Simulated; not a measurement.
# Si3Ru2 (Pbcn, No. 60)

Level of theory: LDA (PAW).

Numerical settings: plane-wave cutoff 520 eV, 4×4×6 k mesh (along the axes of the cell as run), Fermi–Dirac smearing 0.01 eV, no spin polarisation, scalar-relativistic PAW data made under PBE.

Cell: relaxed at this level.

```
Quantity                        Value
--------  ---------------------------
band gap  0.53 eV (on the SCF k mesh)
```

Note: the relaxation could not lower the start's symmetry, so the cell can be a saddle point above a distorted one.

Spin–orbit coupling is not included.

The computed numbers hold no vibrational or temperature effects.

The program is a first-principles code.
